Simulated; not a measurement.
The reference is MgTe in the zinc blende structure (space group F-43m, No. 216; a = 6.5094 Å).

Structures relaxed with PBE (PAW; 420 eV plane waves; no SOC).

Base:

Simulated powder pattern, Cu Kα, λ = 1.54184 Å (kinematic, ideal powder, no thermal factors, no anomalous dispersion; the 14 strongest lines at most, above 2 %, up to 2θ = 90°):

| 2θ (°) | I/Imax (%) | hkl |
|---|---|---|
| 23.67 | 100 | (111) |
| 27.40 | 31 | (200) |
| 39.14 | 55 | (220) |
| 46.26 | 49 | (311) |
| 48.44 | 8.5 | (222) |
| 56.55 | 9.3 | (400) |
| 62.16 | 20 | (331) |
| 63.96 | 11 | (420) |
| 70.93 | 19 | (422) |
| 75.96 | 15 | (511) |
| 84.13 | 5.9 | (440) |
| 88.96 | 15 | (531) |

The change: a hydrostatic pressure of 22.5 GPa.

After the change:

Simulated powder pattern, Cu Kα, λ = 1.54184 Å (kinematic, ideal powder, no thermal factors, no anomalous dispersion; the 14 strongest lines at most, above 2 %, up to 2θ = 90°):

```csv
2θ (°),I/Imax (%),hkl
26.51,100,(111)
30.70,31,(200)
43.97,53,(220)
52.08,46,(311)
54.59,7.9,(222)
63.94,8.5,(400)
70.48,18,(331)
72.60,10,(420)
80.85,17,(422)
86.92,14,(333)
```

The indices refer to the base's conventional cell; one index is shown for lines that coincide.

Load acts through the strain it causes; cell and atoms are relaxed under it. Stability against distortions was not tested. Tetrahedral semiconductors of this kind turn to denser phases somewhere between about 1 and 50 GPa; those were not computed, so compressed cells here can lie past the real transition.
